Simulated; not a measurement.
Start from Ge in the diamond structure (space group Fd-3m, No. 227; a = 5.674 Å).

The other end (x = 1) is Si in the diamond structure (space group Fd-3m, No. 227): 20.17 Å³/atom, gap 0.78 eV.

The values are results of r2SCAN (plane waves to 500 eV, PAW, scalar-relativistic without spin-orbit coupling), not measurements.

Before the change:

```
Quantity                             Value
---------------------  -------------------
Valence-band top at Γ  0.00, 0.00, 0.00 eV
Band gap                           0.36 eV
Gap character                  direct at Γ
```

Modification: Si replaces 50.0 % of the Ge, ordered in a cell of 8 atoms (starting symmetry Cm) and fully relaxed.

Starting cell:

```
CELL_PARAMETERS angstrom
      0.00000    -2.78086    -2.78086
     -2.78086    -2.78086     5.56172
     -5.56172     2.78086    -2.78086
ATOMIC_POSITIONS crystal
  Ge 0.87500 0.75000 0.62500
  Si 0.37500 0.75000 0.12500
  Ge 0.62500 0.25000 0.87500
  Ge 0.12500 0.25000 0.37500
  Si 0.31250 0.62500 0.43750
  Si 0.81250 0.62500 0.93750
  Ge 0.06250 0.12500 0.68750
  Si 0.56250 0.12500 0.18750
```

Task: Predict the new valence-band top at Γ, mixing energy, band gap and gap character.

Result: The valence-band top at Γ (three highest levels, from the VBM) becomes 0.00, -0.02, -0.05 eV (base: 0.00, 0.00, 0.00 eV); the mixing energy amounts to +11 meV/atom; the band gap rises by 0.37 eV (0.36 eV → 0.73 eV); the gap character (in this cell's own zone, which can be folded) goes from direct at Γ to indirect, Γ → k = (0.444, 0.444, -0.200) in the reciprocal basis of the relaxed primitive cell, whose axes are chosen differently from the starting cell's: (6.506, -1.962, 0), (6.506, 1.962, 0) and (-1.182, 0, 6.693) Å.

These are small ordered cells, not random alloys; other orderings at the same x differ. Whether these cells are dynamically stable was not tested. The real Ge has an indirect gap at ambient pressure; r2SCAN orders its close-lying valleys differently. k-point labels follow each cell's own Brillouin zone. The alloy's conduction-band minimum is given as a point of its Γ-centred 9 × 9 × 5 k-mesh; the true minimum may lie between mesh points, which would make the gap somewhat smaller.

The program is a first-principles code.
